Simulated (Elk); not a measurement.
Elk run on a sheet of CdI2 (3 atoms in the cell): self-consistent single point.

Computed with PBE, all-electron FP-LAPW, Elk's shipped species files, default APW+lo basis (Elk 10.2.4).

The change in words: lattice scaled in the plane by 0.98. Reference geometry:
```
CdI2
1.0
    4.24000     0.00000     0.00000
   -2.12000     3.67195     0.00000
    0.00000     0.00000    17.44736
Cd I
1 2
Cartesian
  0.02402  -0.03941   8.76829
 -0.00149   2.44974  10.33307
  2.09747   1.26162   7.06967
```

Reference input (self-consistent single point, DFT, PBE, all-electron FP-LAPW, Elk's shipped species files, default APW+lo basis): xctype = 20; rgkmax = 7; stype = 3; swidth = 0.00367493 Ha; ngridk = 6 6 1; rmtscf = 0.98. This run's input differs from it in these lines:

```diff
@@ -19,8 +19,8 @@
 scale
-  8.012439083
+  7.852190257
 
 avec
-    1.0000000000   -0.0000000091    0.0000000000
-   -0.4999999921    0.8660254083    0.0000000000
-    0.0000000000    0.0000000000    4.1149422915
+    1.0000000000   -0.0000000078    0.0000000000
+   -0.4999999932    0.8660254077    0.0000000000
+    0.0000000000    0.0000000000    4.1989207289
```

Log, with long lists cut:

```
│ Self-consistent loop started │
│ Loop number : 1 │
 total energy                :     -19831.2792211
│ Loop number : 2 │
 total energy                :     -19831.5377569
RMS change in Kohn-Sham potential (target) :   0.1334220750     (  0.1000000000E-05)
Absolute change in total energy (target)   :   0.2585358259     (  0.1000000000E-03)
│ Loop number : 3 │
 total energy                :     -19831.5969454
RMS change in Kohn-Sham potential (target) :   0.1312387161     (  0.1000000000E-05)
Absolute change in total energy (target)   :   0.1238224321     (  0.1000000000E-03)
│ Loop number : 4 │
   [... lines left out ...]
Absolute change in total energy (target)   :   0.3027151979E-04 (  0.1000000000E-03)
│ Loop number : 27 │
 total energy                :     -19834.4719707
RMS change in Kohn-Sham potential (target) :   0.1342927011E-05 (  0.1000000000E-05)
Absolute change in total energy (target)   :   0.2370432776E-04 (  0.1000000000E-03)
│ Loop number : 28 │
 total energy                :     -19834.4719765
RMS change in Kohn-Sham potential (target) :   0.8705957021E-06 (  0.1000000000E-05)
Absolute change in total energy (target)   :   0.1176961086E-04 (  0.1000000000E-03)
Convergence targets achieved

│ Loop number : 29 │

Energies :
 Fermi                       :    -0.495972652917E-01
 total energy                :     -19834.4719608

Density of states at Fermi energy :   0.4522614531E-03
 (states/Hartree/unit cell)

Estimated indirect band gap :   0.9302876852E-01
 from k-point      1 to k-point      4
Estimated direct band gap   :   0.1020043178
 at k-point     19

Charges :
 core                        :    102.0000000
 valence                     :    52.00000000
 interstitial                :    5.884072225
 muffin-tins (core leakage)
  species :    1 (Cd)
   atom    1                 :    46.48755428     (  0.3282295243E-03)
  species :    2 (I)
   atom    1                 :    50.82518880     (  0.2739152206E-03)
   atom    2                 :    50.80318469     (  0.2734450659E-03)
 total in muffin-tins        :    148.1159278
 total calculated charge     :    153.9914671
 total charge                :    154.0000000
 error                       :   0.8532921606E-02

│ Self-consistent loop stopped │
```

The run converged in 29 iterations. The count includes the last loop, which Elk runs after its targets are met. Against the reference run the free energy rises by 39.7 meV/atom and the gap on the mesh goes from 2.555 to 2.531 eV.

The starting cell was generated: these elements placed on a structure prototype, without a prior relaxation; it need not be a known phase or ordering of this composition. Its atoms were displaced at random. For this run, on top of that: lattice scaled in the plane by 0.98. Spin-orbit coupling is off. Values depend on the basis (sphere radii, cutoffs, local orbitals), which need not be converged.

Cost on one core of a shared machine: roughly 8 min.
